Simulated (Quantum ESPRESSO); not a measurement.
Output of a Quantum ESPRESSO run (abridged):

```
     G-vector sticks info
     --------------------
     sticks:   dense  smooth     PW     G-vecs:    dense   smooth      PW
     Sum         893     725    255                13997    10051    2055

     bravais-lattice index     =            5
     lattice parameter (alat)  =       9.7339  a.u.
     unit-cell volume          =     293.4628 (a.u.)^3
     number of atoms/cell      =            3
     number of atomic types    =            2
     number of electrons       =        26.00
     number of Kohn-Sham states=           17
     kinetic-energy cutoff     =      40.0000  Ry
     charge density cutoff     =     200.0000  Ry
     scf convergence threshold =      1.0E-10
     mixing beta               =       0.7000
     number of iterations used =            8  plain     mixing
     Exchange-correlation= SLA  PZ   NOGX NOGC
                           (   1   1   0   0   0   0   0)

     crystal axes: (cart. coord. in units of alat)
               a(1) = (   0.313941  -0.181254   0.931981 )
               a(2) = (   0.000000   0.362507   0.931981 )
               a(3) = (  -0.313941  -0.181254   0.931981 )

     reciprocal axes: (cart. coord. in units 2 pi/alat)
               b(1) = (  1.592658 -0.919521  0.357661 )
               b(2) = (  0.000000  1.839043  0.357661 )
               b(3) = ( -1.592658 -0.919521  0.357661 )

     ./sn_lda_v1.4.uspp.F.UPF
     Pseudo is Ultrasoft + core correction, Zval = 14.0
     Using radial grid of  891 points,  6 beta functions with:
     Q(r) pseudized with  8 coefficients,  rinner =    1.350   1.350   1.350
                                                       1.350   1.350

     ./o_lda_v1.2.uspp.F.UPF
     Pseudo is Ultrasoft + core correction, Zval =  6.0
     Using radial grid of  737 points,  5 beta functions with:
     Q(r) pseudized with  8 coefficients,  rinner =    0.900   0.900   0.900
                                                       0.900   0.900

     atomic species   valence    mass     pseudopotential
     Sn               14.00   118.71000     Sn( 1.00)
     O                 6.00    15.99900     O ( 1.00)

     12 Sym. Ops., with inversion, found

   Cartesian axes

     site n.     atom                  positions (alat units)
         1        Sn     tau(   1) = (   0.0000000  -0.0000000   1.3979713  )
         2        O      tau(   2) = (   0.0000000  -0.0000000   0.6631109  )
         3        O      tau(   3) = (   0.0000000  -0.0000000   2.1328317  )

     number of k points=   189  Fermi-Dirac smearing, width (Ry)=  0.0007

     Number of k-points >= 100: set verbosity='high' to print them.

     Dense  grid:    13997 G-vectors     FFT dimensions: (  45,  45,  45)

     Smooth grid:    10051 G-vectors     FFT dimensions: (  40,  40,  40)

     Initial potential from superposition of free atoms

     starting charge      25.0000, renormalised to      26.0000

     Self-consistent Calculation

     iteration #  1     ecut=    40.00 Ry     beta= 0.70
     Davidson diagonalization with overlap
     ethr =  1.00E-02,  avg # of iterations =  3.2

     total energy              =    -223.12760986 Ry
     estimated scf accuracy    <       0.80190771 Ry

     iteration #  2     ecut=    40.00 Ry     beta= 0.70
     Davidson diagonalization with overlap
     ethr =  3.08E-03,  avg # of iterations =  2.0

     total energy              =    -223.32385757 Ry
     estimated scf accuracy    <       0.84200792 Ry

     iteration #  3     ecut=    40.00 Ry     beta= 0.70
     Davidson diagonalization with overlap
     ethr =  3.08E-03,  avg # of iterations =  2.0

     total energy              =    -223.49946018 Ry
     estimated scf accuracy    <       0.01164260 Ry

   [... 6 blocks of this kind left out ...]

     iteration # 10     ecut=    40.00 Ry     beta= 0.70
     Davidson diagonalization with overlap
     ethr =  2.12E-11,  avg # of iterations =  2.0

     total energy              =    -223.50267468 Ry
     estimated scf accuracy    <          3.3E-10 Ry

     iteration # 11     ecut=    40.00 Ry     beta= 0.70
     Davidson diagonalization with overlap
     ethr =  1.26E-12,  avg # of iterations =  2.2

     End of self-consistent calculation

     Number of k-points >= 100: set verbosity='high' to print the bands.

     the Fermi energy is     6.9025 ev

!    total energy              =    -223.50267468 Ry
     estimated scf accuracy    <          4.4E-12 Ry
     smearing contrib. (-TS)   =       0.00000000 Ry
     internal energy E=F+TS    =    -223.50267468 Ry

     The total energy is F=E-TS. E is the sum of the following terms:
     one-electron contribution =    -106.61837725 Ry
     hartree contribution      =      70.54598955 Ry
     xc contribution           =     -56.86083177 Ry
     ewald contribution        =    -130.56945521 Ry

     convergence has been achieved in  11 iterations

     Forces acting on atoms (cartesian axes, Ry/au):

     atom    1 type  1   force =    -0.00000000    0.00000000    0.00000000
     atom    2 type  2   force =    -0.00000000   -0.00000000   -0.02446146
     atom    3 type  2   force =    -0.00000000   -0.00000000    0.02446146

     Total force =     0.034594     Total SCF correction =     0.000000

          total   stress  (Ry/bohr**3)                   (kbar)     P=      -87.18
  -0.00064681  -0.00000000   0.00000000          -95.15       -0.00        0.00
   0.00000000  -0.00064681  -0.00000000            0.00      -95.15       -0.00
  -0.00000000  -0.00000000  -0.00048427           -0.00       -0.00      -71.24

   JOB DONE.
```

Problem. What input produced this log?

Solution. Other spellings and defaults could give the same log, and not every line can be read from it. The input that was run (DFT, LDA (PZ), plane waves, GBRV 1.5 ultrasoft (LDA) pseudopotentials):

```fortran
&CONTROL
   calculation = 'scf'
   prefix = 'pwscf'
   outdir = './tmp'
   pseudo_dir = './'
   tprnfor = .true.
   tstress = .true.
/
&SYSTEM
   ibrav = 5
   A = 5.150956604
   cosAB = 0.80288250401
   nat = 3
   ntyp = 2
   ecutwfc = 40
   ecutrho = 200
   occupations = 'smearing'
   smearing = 'fd'
   degauss = 0.000734986
/
&ELECTRONS
   conv_thr = 1.0d-10
   mixing_beta = 0.7
/
ATOMIC_SPECIES
Sn   118.7100  sn_lda_v1.4.uspp.F.UPF
O     15.9990  o_lda_v1.2.uspp.F.UPF
ATOMIC_POSITIONS {crystal}
Sn    0.500000000    0.500000000    0.500000000
O     0.237169000    0.237169000    0.237169000
O     0.762831000    0.762831000    0.762831000
K_POINTS {automatic}
12 12 12  0 0 0
```

The starting cell comes from a database of computed structures (which also holds hypothetical and non-ambient phases and stackings), without a prior relaxation at this level. With a pressure of about -9 GPa the cell is away from its equilibrium volume at this level.
